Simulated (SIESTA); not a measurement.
# Converging the SCF threshold: CdTe (R3m, 2 atoms in the cell)

```yaml
crystal:
  lattice:
    - [0.00000, 3.24972, 3.24972]
    - [3.24972, 0.00000, 3.24972]
    - [3.24972, 3.24972, 0.00000]
  atoms:
    - { symbol: Cd, position: [0.00444, 0.00444, 0.00444] }
    - { symbol: Te, position: [0.25000, 0.25000, 0.25000] }
```

Computed with SIESTA 5.4.2 with GGA PBE, numerical atomic orbitals DZP, PseudoDojo PBE standard norm-conserving potentials (rewritten from UPF to PSML).

Base settings: XC.functional = GGA; XC.authors = PBE; potentials = PseudoDojo PBE standard; PAO.BasisSize = DZP; PAO.EnergyShift = 0.005 Ry; MeshCutoff = 350 Ry; kgrid.MonkhorstPack = 7 7 7; OccupationFunction = FD; ElectronicTemperature = 0.05 eV; MaxSCFIterations = 150.

In this ladder: SCF.DM.Tolerance = default; SCF.DM.Converge = false; SCF.H.Converge = false; SCF.FreeE.Converge = true.

The mesh stays at the base's, so the ladder's end is converged at best in this setting alone.

Only quantities that move along the ladder and can be compared are tabulated.

The starting cell has typed, rounded lattice constants, without a prior relaxation at this level. Its lattice was rescaled by up to half a per cent. One atom was moved a little off its site on purpose. Values carry the incompleteness of an atom-centred basis.

Steps (SCF.FreeE.Tolerance): 1.0E-01 eV; 1.0E-02 eV; 1.0E-03 eV; 1.0E-04 eV; 1.0E-05 eV; 1.0E-06 eV; 1.0E-07 eV; 1.0E-08 eV; 1.0E-10 eV; 1.0E-12 eV.

Task: What is the coarsest SCF.FreeE.Tolerance that holds the free energy within 1 meV/atom of the last step, with all finer ones?

Result: 1.0E-04 eV; the step before is off by 1.4 meV/atom.

```csv
SCF.FreeE.Tolerance,free energy less the last step's (meV/atom)
1.0E-01 eV,1.44
1.0E-02 eV,1.44
1.0E-03 eV,1.44
1.0E-04 eV,0.01
1.0E-05 eV,0.00
1.0E-06 eV,0.00
1.0E-07 eV,0.00
1.0E-08 eV,0.00
1.0E-10 eV,0.00
1.0E-12 eV,0.00
```
